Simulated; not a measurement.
Cell of (AlN)14/(GaN)2 wurtzite (0001) superlattice on GaN, with its geometry taken from a PBE run:

```xyz
32
Lattice="3.2181 0.0000 0.0000 -1.6091 2.7870 0.0000 0.0000 0.0000 39.8185" Properties=species:S:1:pos:R:3 pbc="T T T"
Al     0.0000     1.8580    -0.0400
N      0.0000     1.8580     1.8791
Al     1.6091     0.9290     2.4307
N      1.6091     0.9290     4.3483
Al     0.0000     1.8580     4.8998
N      0.0000     1.8580     6.8175
Al     1.6091     0.9290     7.3691
N      1.6091     0.9290     9.2868
Al     0.0000     1.8580     9.8384
N      0.0000     1.8580    11.7561
Al     1.6091     0.9290    12.3077
N      1.6091     0.9290    14.2254
Al     0.0000     1.8580    14.7770
N      0.0000     1.8580    16.6947
Al     1.6091     0.9290    17.2464
N      1.6091     0.9290    19.1640
Al     0.0000     1.8580    19.7158
N      0.0000     1.8580    21.6335
Al     1.6091     0.9290    22.1852
N      1.6091     0.9290    24.1029
Al     0.0000     1.8580    24.6547
N      0.0000     1.8580    26.5723
Al     1.6091     0.9290    27.1241
N      1.6091     0.9290    29.0417
Al     0.0000     1.8580    29.5935
N      0.0000     1.8580    31.5111
Al     1.6091     0.9290    32.0607
N      1.6091     0.9290    33.9831
Ga     0.0000     1.8580    34.6133
N      0.0000     1.8580    36.6092
Ga     1.6091     0.9290    37.2331
N      1.6091     0.9290    39.2341
```

These are r2SCAN (plane waves to 500 eV, PAW) values and carry that method's errors. Spin–orbit coupling is left out. Its k-point mesh 9×9×1, Fermi–Dirac width 0.01 eV.

Question: Give the plane-averaged electrostatic potential energy of an electron along the normal (the smooth PAW potential), about its mean over the cell.

Answer: 
| z (Å) | V (eV) |
|---|---|
| 0.000 | -1.62 |
| 0.398 | 0.36 |
| 0.929 | 4.90 |
| 1.327 | 3.67 |
| 1.725 | -4.31 |
| 2.256 | -4.14 |
| 2.655 | -0.33 |
| 3.185 | 3.02 |
| 3.584 | 5.45 |
| 3.982 | 0.19 |
| 4.513 | -6.25 |
| 4.911 | -1.80 |
| 5.309 | 0.31 |
| 5.840 | 4.79 |
| 6.238 | 4.13 |
| 6.636 | -3.73 |
| 7.167 | -4.41 |
| 7.566 | -0.35 |
| 7.964 | 1.52 |
| 8.495 | 5.54 |
| 8.893 | 0.87 |
| 9.424 | -6.29 |
| 9.822 | -2.02 |
| 10.220 | 0.28 |
| 10.751 | 4.66 |
| 11.149 | 4.55 |
| 11.547 | -3.11 |
| 12.078 | -4.67 |
| 12.476 | -0.40 |
| 12.875 | 1.37 |
| 13.406 | 5.60 |
| 13.804 | 1.53 |
| 14.335 | -6.29 |
| 14.733 | -2.27 |
| 15.131 | 0.27 |
| 15.662 | 4.51 |
| 16.060 | 4.93 |
| 16.458 | -2.46 |
| 16.989 | -4.92 |
| 17.387 | -0.48 |
| 17.786 | 1.24 |
| 18.317 | 5.63 |
| 18.715 | 2.16 |
| 19.113 | -5.50 |
| 19.644 | -2.54 |
| 20.042 | 0.26 |
| 20.573 | 4.34 |
| 20.971 | 5.26 |
| 21.369 | -1.78 |
| 21.900 | -5.14 |
| 22.298 | -0.58 |
| 22.697 | 1.13 |
| 23.227 | 5.62 |
| 23.626 | 2.77 |
| 24.024 | -5.09 |
| 24.555 | -2.81 |
| 24.953 | 0.26 |
| 25.351 | 2.76 |
| 25.882 | 5.53 |
| 26.280 | -1.09 |
| 26.811 | -5.34 |
| 27.209 | -0.72 |
| 27.607 | 1.04 |
| 28.138 | 5.58 |
| 28.537 | 3.35 |
| 28.935 | -4.63 |
| 29.466 | -3.10 |
| 29.864 | 0.26 |
| 30.262 | 2.56 |
| 30.793 | 5.74 |
| 31.191 | -0.42 |
| 31.722 | -5.50 |
| 32.120 | -0.88 |
| 32.518 | 0.99 |
| 33.049 | 5.68 |
| 33.448 | 4.37 |
| 33.846 | -3.55 |
| 34.377 | -5.07 |
| 34.775 | -1.59 |
| 35.173 | 1.03 |
| 35.704 | 6.14 |
| 36.102 | 3.76 |
| 36.500 | -4.36 |
| 37.031 | -5.03 |
| 37.429 | -1.73 |
| 37.960 | 2.59 |
| 38.358 | 5.78 |
| 38.757 | 2.45 |
| 39.288 | -6.46 |
| 39.686 | -3.18 |
